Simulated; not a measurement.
# FeS2 with two functionals, pressure −1 GPa

The parent structure is FeS2 (space group Pnnm, No. 58; a = 4.439 Å, b = 5.409 Å, c = 3.390 Å; non-magnetic).

(Cell as relaxed with PBE.)

Levels (PAW): PBE (420 eV, no SOC); PBEsol (420 eV, no spin-orbit coupling).

Each level relaxes its own structure.

```csv
base,PBE,PBEsol
volume per atom,13.57 Å³,12.98 Å³
band gap,0.88 eV,0.92 eV
```

Perturbation: a negative pressure, −1 GPa.

| quantity | PBE | PBEsol |
|---|---|---|
| smallest direct gap | 1.18 eV | ___ |
| shift of the gap caused by the change | -0.01 eV | ___ |
| band gap | 0.87 eV | ___ |
| gap character | indirect, k = (3/8, 0, 0) in the run's primitive reciprocal basis → T | ___ |
| shortest interatomic distance | 2.232 Å | ___ |

Task: Predict the PBEsol column.

Result: 
- smallest direct gap, PBEsol: 1.22 eV
- shift of the gap caused by the change, PBEsol: -0.01 eV
- band gap, PBEsol: 0.90 eV
- gap character, PBEsol: indirect, k = (3/8, 0, 0) in the run's primitive reciprocal basis → T
- shortest interatomic distance, PBEsol: 2.197 Å

PBE's smallest direct gap lies 0.04 eV below PBEsol's; PBE's band gap lies 0.036 eV below PBEsol's; PBE's shortest interatomic distance lies 0.035 Å above PBEsol's (1.6 %); the two agree on the shift of the gap caused by the change and gap character. Neither level is exact; PBEsol is the comparison here, not a measurement.

Load acts through the strain it causes; cell and atoms are relaxed under it. Whether these cells are dynamically stable was not tested. Seeded moments were not kept for the base. The final runs are not spin-polarised.
